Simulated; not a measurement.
## In on the Ga site (wurtzite GaN host)

Calculation: PBE, PAW (plane waves to 420 eV). A 3×2×2 supercell of 96 sites was used; the energies come from a 2×2×2 shifted sampling of its zone. Site at the start: the Ga site. A cell of this size leaves errors of a few tenths of an eV. Levels are measured in PBE's own, too narrow, gap. Spin–orbit coupling is left out. Each state is the lowest found from its start.

| charge | moment (μB) | largest move off a lattice site (Å) |
|---|---|---|
| +1† | quenched | 0.16 |
| 0 | not spin-polarised | 0.16 |
| −1† | quenched | 0.17 |

† No level is given. Indium has as many valence electrons as the gallium it replaces, so the added hole (+1) or electron (−1) most likely sits in the host's bands, spread over the cell, and not in a level of the defect. States filled in part there leave no moment, which says nothing about the spin of a localised carrier.

Starting moments that weren't kept: charge +1 began with 1 μB and ended with 0.0; charge −1 began with 1 μB and ended with 0.0.
